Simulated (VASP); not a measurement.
## PtTe2: energy against strain

PtTe2 (1T layered, P-3m1, 24.184 Å³/atom and stress up to 0.10 GPa in the relaxed cell, c along z) under an equal strain ε along x and y, with z held. PBEsol in VASP (plane waves, PAW), 480 eV, 14×14×10 Γ-centred mesh, Methfessel-Paxton smearing 0.10 eV; ions are relaxed, or left where forces stay under 0.02 eV/Å, within the symmetry of each cell.

Here s stands for strain and y for E less E0.

| strain (%) | E less E0 (meV/atom) |
|---|---|
| -1.50 | 7.66 |
| -1.00 | 3.35 |
| -0.50 | 0.82 |
| 0.00 | 0.00 |
| 0.50 | 0.85 |
| 1.00 | 3.31 |
| 1.50 | 7.33 |
| 3.00 | ? |

Taking a parabola for y over the 7 complete rows: Least squares gives y = 0.001 - 0.0743·s + 3.3305·s². Residuals (row less fit): 0.054, -0.056, -0.051, -0.001, 0.054, 0.053, -0.053; standard error 0.065 (degrees of freedom: 4). Twice the quadratic coefficient over the volume, 2 × 3.3305 meV × 10⁴ × 0.1602 / 24.184 Å³, is the elastic constants 2(C11 + C12) = about 440 GPa.

Predict the withheld y at s = 3.00 from the fit, and compare with the calculation.

y = 0.001 - 0.0743 × 3.0 + 3.3305 × 3.0² = 29.753 meV/atom. The calculation gives 28.01 meV/atom, 1.743 meV/atom below the prediction (6.2 % of the range of y in the table). The row lies outside the fitted rows, so this is an extrapolation. From the scatter of the fitted rows alone, a prediction at this place has a standard error of 0.250 meV/atom, so the miss is 7.0 times that.

A polynomial of degree 3 through the 12 other runs of the series gives 27.98 there, so most of the miss is curvature that the fit leaves out. In a metal these values are sensitive to mesh and smearing; energies are taken to zero smearing, stresses follow the free energy. The runs aren't spin-polarised. Spin-orbit coupling is left out, which can shift these values for the heavy elements here. Rows are the converged runs of the series near zero and its far end, less any whose ions stayed unrelaxed beside relaxed ones; series whose fitted rows scatter by over a few per cent of the range, as at a crossing or softening among them, aren't shown in this form. Most that stay on the fit to the last digits aren't either.
